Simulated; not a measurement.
System: interstitial Li in wurtzite GaN (charge state +1). These are PBE, PAW (plane waves to 420 eV) values and carry that method's errors.

72-site cell at the relaxed PBE lattice, one k-point at (0.125, 0.250, 0.250), smearing 0.01 eV, spin-restricted, no finite-size correction. Static, classical nuclei. The charge state is imposed; whether it is stable for some Fermi level was not computed. Sites that were not tried may lie lower.

Barriers: single points on a 2×2×2 k-point mesh shifted by half a step along c at the bands' geometries.

The step: Li moves alone to another site. Atoms about the jump, Cartesian Å from the middle of the jump, before and after:

| atom | x0 | y0 | z0 | x1 | y1 | z1 |
|---|---|---|---|---|---|---|
| Li1 | -0.01 | 0.01 | -1.31 | 0.01 | -0.01 | 1.31 |
| N2 | -1.59 | 0.91 | -0.60 | -1.60 | 0.93 | -0.57 |
| N3 | 1.58 | 0.91 | -0.60 | 1.60 | 0.93 | -0.57 |
| N4 | 0.00 | -1.82 | -0.60 | 0.00 | -1.84 | -0.57 |
| Ga5 | 0.00 | 1.94 | 0.13 | 0.00 | 1.95 | -0.01 |
| Ga6 | -1.68 | -0.96 | 0.13 | -1.69 | -0.96 | -0.01 |
| Ga7 | 1.67 | -0.96 | 0.13 | 1.68 | -0.97 | -0.02 |
| N8 | 0.00 | 1.86 | 2.07 | 0.00 | 1.82 | 2.02 |
| N9 | -1.61 | -0.94 | 2.07 | -1.58 | -0.91 | 2.02 |
| N10 | 1.62 | -0.94 | 2.07 | 1.58 | -0.91 | 2.02 |
| Ga11 | -1.68 | 0.97 | -2.63 | -1.61 | 0.93 | -2.56 |
| Ga12 | 1.69 | 0.97 | -2.63 | 1.61 | 0.93 | -2.56 |
| Ga13 | 0.00 | -1.95 | -2.63 | 0.00 | -1.86 | -2.56 |
| Ga14 | -1.61 | 0.93 | 2.70 | -1.67 | 0.96 | 2.74 |
| Ga15 | 1.62 | 0.93 | 2.70 | 1.67 | 0.97 | 2.75 |
| Ga16 | 0.00 | -1.87 | 2.70 | 0.00 | -1.94 | 2.75 |

### Question
Give the saddle-point geometry and the barrier.

### Answer

```csv
atom,x,y,z
Li1,-0.01,0.01,-0.02
N2,-1.59,0.92,-0.55
N3,1.58,0.92,-0.55
N4,0.00,-1.82,-0.55
Ga5,0.00,2.09,0.09
Ga6,-1.81,-1.04,0.09
Ga7,1.79,-1.03,0.09
N8,0.00,1.87,2.04
N9,-1.62,-0.94,2.04
N10,1.62,-0.94,2.04
Ga11,-1.61,0.93,-2.55
Ga12,1.61,0.93,-2.55
Ga13,0.00,-1.86,-2.55
Ga14,-1.62,0.93,2.69
Ga15,1.62,0.93,2.69
Ga16,0.00,-1.87,2.69
```
It lies 1.16 eV above the start and 1.16 eV above the end. The saddle point's order was not checked, and it lies on a symmetry element of the cell, where a band can be held.
